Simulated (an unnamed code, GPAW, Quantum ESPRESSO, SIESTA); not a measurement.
# One structure in several programs: CaNiN (P4_2/mmc, 6 atoms in the cell)

Self-consistent single point, at a second geometry (lattice scaled by 0.98). First geometry:

```
CaNiN
1.0
    3.53658     0.00000     0.00000
    0.00000     3.53658     0.00000
    0.00000     0.00000     7.04670
Ca Ni N
2 2 2
Direct
  0.00000   0.00000   0.75000
  0.00000   0.00000   0.25000
  0.50000   0.50000   0.00000
  0.50000   0.50000   0.50000
  0.50000   0.00000   0.50000
  0.00000   0.50000   0.00000
```
Moments meant for the start (each program seeds them in its own way; μB, in the order of the atoms Ca Ca Ni Ni N N): 0.0 0.0 2.0 2.0 0.0 0.0.

Shared settings, as the unnamed code writes them: kpoints.mp_grid.grid = 6 6 3; scf.occupations.method = gaussian; scf.occupations.width = 0.136 eV. Potentials and cutoffs stand in the table.

```json
[
 {"code": "GPAW", "model": "PBEsol, GPAW PAW datasets PBEsol (made by gpaw-setup)", "ΔF from the first geometry (meV/atom)": "–", "pressure (GPa)": "–", "size of the net moment (μB/atom)": "0.06", "cutoff": "900 eV"},
 {"code": "SIESTA", "model": "GGA PBEsol, numerical atomic orbitals TZP, PseudoDojo PBEsol standard norm-conserving potentials (rewritten from UPF to PSML)", "ΔF from the first geometry (meV/atom)": "36.7", "pressure (GPa)": "12.45", "size of the net moment (μB/atom)": "0.04", "cutoff": "grid 350 Ry"},
 {"code": "Quantum ESPRESSO", "model": "PBEsol, PseudoDojo standard norm-conserving (PBESOL) pseudopotentials", "ΔF from the first geometry (meV/atom)": "5.7", "pressure (GPa)": "5.17", "size of the net moment (μB/atom)": "0.07", "cutoff": "100 Ry"},
 {"code": "unnamed code", "model": "PBEsol, PAW files made with PBE", "ΔF from the first geometry (meV/atom)": "5.2", "pressure (GPa)": "4.90", "size of the net moment (μB/atom)": "0.06", "cutoff": "420 eV"}
]
```

A dash marks a value that a program does not give, or that is left out as unsure.

On the unnamed code's run: the moments shrank to a small part of their start, a low-spin state that need not be the lowest. The program warned that a starting moment was not kept.

The spread over the programs that give each value: ΔF from the first geometry within 31.5 meV/atom; pressure within 7.55 GPa; size of the net moment within 0.03 μB/atom.

SIESTA uses small atom-centred bases, whose incompleteness enters pressures, forces and empty levels differently from a plane-wave cutoff. The unnamed code's pressure is given at a fixed set of plane waves, as the other plane-wave codes print theirs; with its correction for the finite basis it is 5.06 GPa. The pressure of GPAW is left out: its cutoff lies under the one at which its stress was checked. Its ΔF is left out too: its smearing energy changes between the two geometries far more than the unnamed code's does, which suggests that it compares two different magnetic states. In the pressure, SIESTA (by 7.42) lies more than 1 GPa from the median of the plane-wave programs.

The starting cell comes from a database of computed structures (which also holds hypothetical and non-ambient phases and stackings), without a prior relaxation at this level. For this run, on top of that: lattice scaled by 0.98.

Left out of this page: ABINIT (with a known weakness of the program).

Keys are those of the unnamed code.
